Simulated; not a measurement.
We look at the formation energy of MgSnSe2 (P-3m1) from the elements. Reaction: Mg (hcp) + Sn (white tin) + 2 Se (P3₁21) → MgSnSe2 (P-3m1). A negative value means that the right-hand side lies lower. The value is per atom of the solid.

MgSnSe2 (P-3m1), 4 atoms in the cell; this is a structure built by hand that this text hasn't matched to a measured one, k-point mesh 12×12×6 on the run's own vectors.
```yaml
crystal:
  lattice:
    - [3.99967, 0.00000, 0.00000]
    - [-1.99983, 3.46382, 0.00000]
    - [0.00000, 0.00000, 6.87990]
  atoms:
    - { symbol: Sn, position: [0.00000, 0.00000, 0.00000] }
    - { symbol: Se, position: [0.33333, 0.66667, 0.28152] }
    - { symbol: Se, position: [0.66667, 0.33333, 0.71848] }
    - { symbol: Mg, position: [0.00000, 0.00000, 0.50000] }
```

Mg (hcp, P6₃/mmc), 2 atoms in the cell, k-point mesh 24×24×12 on the run's own vectors. Conventional cell: a = 3.1370 Å, b = 3.1370 Å, c = 5.1011 Å, α = 90.00°, β = 90.00°, γ = 120.00°.

Sn (white tin, I4₁/amd), 2 atoms in the cell, k-point mesh 22×22×22 on the run's own vectors. Conventional cell: a = 5.8626 Å, b = 5.8626 Å, c = 3.1683 Å, α = 90.00°, β = 90.00°, γ = 90.00°.

Se (P3₁21), 3 atoms in the cell, k-point mesh 12×12×8 on the run's own vectors. Conventional cell: a = 4.0658 Å, b = 4.0658 Å, c = 5.1310 Å, α = 90.00°, β = 90.00°, γ = 120.00°.

Computed with an electronic-structure code (plane waves, PAW), the program's default PAW set, cutoff 420 eV, 500 eV for r2SCAN. The structures are at rest with PBE+D3(BJ); other levels are single points on them. HSE06 runs on coarser k-point meshes, mended by the PBE difference between the two meshes. Some cells are metallic or hold partly filled levels, where a hybrid on a coarse mesh is less sure. Neutral cells; Fermi-Dirac smearing of at most 0.10 eV in the solids, energies taken to zero width. The lattices are those relaxed with PBE+D3(BJ), so at other levels the solids can be strained, which adds to the spread. A dispersion term (D3(BJ), or D4 for r2SCAN) was computed beside these levels and is taken off wherever the name lacks it. The PAW files were made for PBE and serve at the other functionals too. Space groups of crystals are read within 0.01 Å. Static lattices, no vibrational contributions. The runs are scalar-relativistic, without spin-orbit coupling.

Problem. Give the value at the level PBE+D3(BJ).

Solution. -0.79 eV/atom, for Mg (hcp) + Sn (white tin) + 2 Se (P3₁21) → MgSnSe2 (P-3m1).

Problem. List the value at the remaining levels and say how far they part.

Solution. 
| Functional | value (eV/atom) | less PBE+D3(BJ) |
|---|---|---|
| PBE | -0.79 | 0.00 |
| r2SCAN | -0.89 | -0.10 |
| HSE06 | -0.88 | -0.09 |

The levels shown span 0.10 eV/atom, from r2SCAN (-0.89) to PBE (-0.79).

The program is a code for electronic structure.
